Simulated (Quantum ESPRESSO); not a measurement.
## Quick settings and what they miss: CdSe (P6_3mc, 12 atoms in the cell)

Self-consistent single point.

```
CdSe
1.0
    4.40780     0.00000     0.00000
   -2.20390     3.81726     0.00000
    0.00000     0.00000    21.62888
Cd Se
6 6
Direct
  0.00000   0.00000   0.00000
  0.00000   0.00000   0.50000
  0.66667   0.33333   0.83325
  0.33333   0.66667   0.33325
  0.66667   0.33333   0.16650
  0.33333   0.66667   0.66650
  0.00000   0.00000   0.87460
  0.00000   0.00000   0.37460
  0.66667   0.33333   0.70785
  0.33333   0.66667   0.20785
  0.66667   0.33333   0.04150
  0.33333   0.66667   0.54150
```

Method of the run: PBE, GBRV 1.5 ultrasoft (PBE) pseudopotentials (plane waves; Quantum ESPRESSO).

Base settings: ecutwfc = 40 Ry; ecutrho = 200 Ry; occupations = smearing; smearing = fd; degauss = 0.0099958 Ry; potentials = {Cd: cd_pbe_v1.uspp.F.UPF, Se: se_pbe_v1.uspp.F.UPF}; K_POINTS = automatic 4 4 1 0 0 0; conv_thr = 1e-10 Ry; mixing_beta = 0.7.

Tight run (finer mesh or higher cutoff; not a proven limit): ecutwfc: 40 Ry → 56 Ry; ecutrho: 200 Ry → 280 Ry; conv_thr: 1e-10 Ry → 7.3e-11 Ry; K_POINTS: automatic 4 4 1 0 0 0 → automatic 6 6 2 0 0 0. It gave Fermi level (on the code's own zero) 4.90 eV; pressure -1.29 GPa; largest force (vector length) 0.045 eV/Å.

Quick runs, as changes from the base:
- A: the base itself
- B: ecutwfc: 40 Ry → 20 Ry; ecutrho: 200 Ry → 100 Ry; smearing: fd → gauss; degauss: 0.0099958 Ry → 0.0147 Ry; conv_thr: 1e-10 Ry → 7.3e-05 Ry; K_POINTS: automatic 4 4 1 0 0 0 → automatic 2 2 2 1 1 1
- C: ecutwfc: 40 Ry → 32 Ry; ecutrho: 200 Ry → 160 Ry; smearing: fd → mp; degauss: 0.0099958 Ry → 0.036749 Ry; pseudopotentials: {Cd: cd_pbe_v1.uspp.F.UPF, Se: se_pbe_v1.uspp.F.UPF} → {Cd: cd_lda_v1.uspp.F.UPF, Se: se_lda_v1.uspp.F.UPF}; K_POINTS: automatic 4 4 1 0 0 0 → automatic 2 2 2 0 0 0 [LDA (PZ)]
- D: ecutwfc: 40 Ry → 28 Ry; ecutrho: 200 Ry → 140 Ry; smearing: fd → cold; degauss: 0.0099958 Ry → 0.0147 Ry; K_POINTS: automatic 4 4 1 0 0 0 → automatic 4 4 4 1 1 1
- E: ecutwfc: 40 Ry → 24 Ry; ecutrho: 200 Ry → 120 Ry; pseudopotentials: {Cd: cd_pbe_v1.uspp.F.UPF, Se: se_pbe_v1.uspp.F.UPF} → {Cd: cd_lda_v1.uspp.F.UPF, Se: se_lda_v1.uspp.F.UPF}; K_POINTS: automatic 4 4 1 0 0 0 → automatic 3 3 3 1 1 1 [LDA (PZ)]

Energies are extrapolated to zero smearing width, which holds to low order in the width alone (under cold and Methfessel-Paxton smearing the free energy itself is taken).

Dashes: pressure of B, not trusted under this conv_thr with d or f elements; time of B, under 30 s; energy of C, E, another energy zero.

† marks runs with another functional, U, potentials or spin treatment: their distance from the tight run is not a convergence error alone.

The count of work is k-points × plane waves × bands × iterations; it is no time. Core times come from one kind of shared machine and are given to one figure; runs under 30 s give none.

The starting cell was generated: these elements placed on a structure prototype, without a prior relaxation; it need not be a known phase or ordering of this composition. Its lattice was rescaled by a random factor within 2.5 % of one. The run gives no clean gap (levels at the Fermi energy touch, overlap or are partly filled at this smearing), which alone does not show that the compound is a metal. Without a gap this mesh is coarse (it stands for a supercell whose shortest vector is 18 Å).

| run | energy less tight (meV/atom) | pressure less tight (GPa) | largest miss in a force vector (eV/Å) | count of work / tight | core time / tight (rough) |
|---|---|---|---|---|---|
| A | 34.2 | 0.55 | 0.015 | 0.16 | 0.2 |
| B | 1002.5 | – | 0.071 | 0.014 | – |
| C† | – | -2.03 | 0.260 | 0.12 | 0.1 |
| D | 44.7 | 0.69 | 0.010 | 0.30 | 0.4 |
| E† | – | -9.35 | 0.026 | 0.15 | 0.1 |

Among the runs at the tight run's level, the energy misses run from 34.2 to 1002.5 meV/atom.

Left out of this page: 1 run of the series outside the window shown, repeating another row's setting, or not comparable.
